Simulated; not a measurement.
The parent structure is AlSb in the zinc blende structure (space group F-43m, No. 216; a = 6.157 Å). Axes: x, y, z lie along the cube axes.

Level of theory: PBEsol (PAW; 420 eV plane waves; without spin-orbit coupling).

A first run, uniaxial strain ε_xx = −0.92 %, gives secant values C11 ≈ 81 GPa and C12 ≈ 42 GPa from its stress. A second run applies isotropic strain +0.54 %.

Problem. What does linear elasticity predict for the bulk modulus −ΔP/(ΔV/V₀) in the second run, and what does the run give?

Solution. Linear elasticity: (C11 + 2 C12)/3 = 55 GPa. The run gives 51 GPa; any difference comes from nonlinear terms at these strains and numerical noise.

Whether these cells are dynamically stable was not tested.
